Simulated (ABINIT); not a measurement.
ABINIT is run on As2Pt (Pa-3, 12 atoms in the cell), and the run fails. The aim is a self-consistent single point with DFT, PBE, plane waves, PAW (JTH v2.0 PBE PAW).

This input was run:

```
# As2Pt, JTH v2.0 PBE PAW
pp_dirpath "./"
pseudos "As.GGA_PBE-JTH.xml, Pt.GGA_PBE-JTH.xml"
acell 11.3541359609 11.3541359609 11.3541359609
rprim
         1.0000000000    0.0000000000    0.0000000000
         0.0000000000    1.0000000000    0.0000000000
         0.0000000000    0.0000000000    1.0000000000
natom 12
ntypat 2
znucl 33 78
typat 1 1 1 1 1 1 1 1 2 2 2 2
xred
         0.3840900000    0.3840900000    0.3840900000
         0.6159100000    0.6159100000    0.6159100000
         0.1159100000    0.6159100000    0.8840900000
         0.8840900000    0.3840900000    0.1159100000
         0.8840900000    0.1159100000    0.6159100000
         0.1159100000    0.8840900000    0.3840900000
         0.6159100000    0.8840900000    0.1159100000
         0.3840900000    0.1159100000    0.8840900000
         0.0000000000    0.0000000000    0.0000000000
         0.5000000000    0.0000000000    0.5000000000
         0.5000000000    0.5000000000    0.0000000000
         0.0000000000    0.5000000000    0.5000000000
ecut 21 Ha
pawecutdg 42 Ha
pawxcdev 0
ixc 11
occopt 3
tsmear 0.00367493
nband 99
kptopt 1
ngkpt 3 3 3
nshiftk 1
shiftk 0 0 0
nstep 4
tolvrs 1.0e-11
prtwf 0
prtden 0
prtvol 1
enunit 2
```

The program printed (abridged):

```
--- !BeginCycle
solver: {iscf: 17, nstep: 4, nline: 4, wfoptalg: 10, }
tolerances: {tolvrs: 1.00E-11, }
...

     iter   Etot(hartree)      deltaE(h)  residm     nres2
 ETOT  1  -1009.3961472511    -1.009E+03 2.629E+01 5.969E+01
 ETOT  2  -1019.5726243889    -1.018E+01 2.385E-02 5.473E+01
 ETOT  3  -1019.2223828877     3.502E-01 8.388E-03 7.350E+00
 ETOT  4  -1019.2738926570    -5.151E-02 4.185E-03 3.856E+00

 Cartesian components of stress tensor (hartree/bohr^3)
  sigma(1 1)=  6.64411554E-04  sigma(3 2)=  0.00000000E+00
  sigma(2 2)=  6.64411554E-04  sigma(3 1)=  0.00000000E+00
  sigma(3 3)=  6.64411554E-04  sigma(2 1)=  0.00000000E+00
 scprqt:  WARNING -
  nstep=    4 was not enough SCF cycles to converge;
  density residual=  3.856E+00 exceeds tolvrs=  1.000E-11

 ----iterations are completed or convergence reached----

 reduced coordinates (array xred) for   12 atoms
       0.384090000000      0.384090000000      0.384090000000
   [... lines left out ...]
 Fermi (or HOMO) energy (hartree) =   0.28315   Average Vxc (hartree)=  -0.39940
 Fermi (or HOMO) energy (eV) =   7.70484   Average Vxc (eV)= -10.86825
   [... lines left out ...]
 prteigrs : prtvol=0 or 1, do not print more k-points.

--- !EnergyTerms
kinetic             :  6.30346146961985E+01
hartree             :  2.61253153620290E+02
xc                  : -2.82641225249278E+01
Ewald energy        : -6.17717638784566E+02
psp_core            :  3.44380422578759E+01
local_psp           : -7.27932571584403E+02
internal            : -1.01804394311378E+03
'-kT*entropy'       : -1.15274727338377E-03
total_energy        : -1.01804509586105E+03
total_energy_eV     : -2.77024158902655E+04
...

-Cartesian components of stress tensor (GPa)         [Pressure= -1.9548E+01 GPa]
- sigma(1 1)=  1.95476595E+01  sigma(3 2)=  0.00000000E+00
- sigma(2 2)=  1.95476595E+01  sigma(3 1)=  0.00000000E+00
- sigma(3 3)=  1.95476595E+01  sigma(2 1)=  0.00000000E+00

 Calculation completed.
```

Task: What caused this, and what should be changed?

Result: The fault is an iteration limit that is too low. The loop is cut before its threshold is met, so whatever is printed at the end is not self-consistent. To fix it, raise the limit, or leave it to the default. The run ended unconverged after 4 iterations.

The sound input it was made from differs as follows (other fixes are possible):
```diff
-nstep 4
+nstep 80
```

With that input, the run converged in 25 iterations: free energy E − TS -27735.64 eV; Fermi level (on the code's own zero) 7.82 eV; pressure 3.97 GPa; largest force (vector length) 0.093 eV/Å (DFT, PBE, plane waves, PAW (JTH v2.0 PBE PAW)).

On the sound input: the starting cell comes from a database of computed structures (which also holds hypothetical and non-ambient phases and stackings), without a prior relaxation at this level. Spin polarisation is off. With a pressure of about 4 GPa the cell is away from its equilibrium volume at this level. Convergence with the k-mesh was not tested (the mesh stands for a supercell whose shortest vector is 18 Å).
